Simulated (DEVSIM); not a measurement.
Structure: TiN/SiO2/p-GaSb capacitor, at 300 K.

Layer 1 from the left is SiO2, thickness (nm) 1.40. Layer 2 from the left is GaSb, thickness (nm) 460, Na (cm⁻³) 1.7e18.

Metal gate on the left, work function 4.7 eV. Fixed charge at the semiconductor interface 0 cm⁻² (in units of +e); interface traps 3e11 cm⁻² eV⁻¹, uniform in energy, neutral level at 0.5 of the gap above the valence band.

This is a model device: material constants are rounded textbook-type values typed into the input, and sizes, dopings and lifetimes were drawn at random. Values at 300 K.

SiO2: gap (eV) 9, affinity (eV) 0.9, permittivity 3.9. GaSb: gap (eV) 0.726, affinity (eV) 4.06, permittivity 15.7, Nc (cm⁻³) 2.1e17, Nv (cm⁻³) 1.8e19.

Model (solved in DEVSIM): 1D Poisson equation in equilibrium, Boltzmann statistics, complete ionisation; no quantum confinement or tunnelling. Metal contacts follow the ideal Schottky-Mott rule: no Fermi-level pinning, no interface dipoles.

What does the simulation give for the flat-band voltage, the minimum of the low-frequency capacitance?

flat-band voltage -0.03 V; minimum of the low-frequency capacitance 0.503 μF/cm².
